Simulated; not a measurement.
Band offsets of CdTe less MgTe at a (111) junction, both in the zinc blende type (MgTe held in this type, which need not be the stable form) on the lattice of InSb, plain interfaces, from a 4/5 superlattice relaxed at PBE. Every level ran on that geometry; hybrids on coarser meshes.

Methods: PBE (plane waves to 420 eV, PAW); PBE with spin-orbit coupling (plane waves to 420 eV, PAW); HSE06 (plane waves to 420 eV, PAW); HSE06 with spin-orbit coupling (plane waves to 420 eV, PAW). Geometries and values that name no level are of the first. Values not marked SOC have no spin–orbit coupling. Its k-point mesh 6×6×1, Fermi–Dirac width 0.01 eV. HSE06 ran on meshes of its own (6×6×2, 6×6×1); its edges and gaps are taken over the mesh and over extra points off it, mostly where PBE has its edges.

```json
[
 {"level": "PBE", "valence offset (eV)": "+0.46", "conduction offset (eV)": "-1.07", "alignment": "type I"},
 {"level": "PBE+SOC", "valence offset (eV)": "+0.52", "conduction offset (eV)": "-1.06", "alignment": "type I"},
 {"level": "HSE06 edges, PBE line-up", "valence offset (eV)": "?", "conduction offset (eV)": "?", "alignment": "?"},
 {"level": "HSE06", "valence offset (eV)": "?", "conduction offset (eV)": "?", "alignment": "–"},
 {"level": "HSE06+SOC", "valence offset (eV)": "?", "conduction offset (eV)": "?", "alignment": "?"}
]
```

### Question
Some entries are withheld; supply them.

### Answer

- HSE06 edges, PBE line-up, valence offset (eV): +0.51
- HSE06 edges, PBE line-up, conduction offset (eV): -1.01
- HSE06 edges, PBE line-up, alignment: type I
- HSE06, valence offset (eV): +0.49
- HSE06, conduction offset (eV): -1.04
- HSE06+SOC, valence offset (eV): +0.56
- HSE06+SOC, conduction offset (eV): -1.03
- HSE06+SOC, alignment: type I

Against the last row, PBE's valence offset differs by -0.10 eV and its conduction offset by -0.04 eV (PBE less that row).
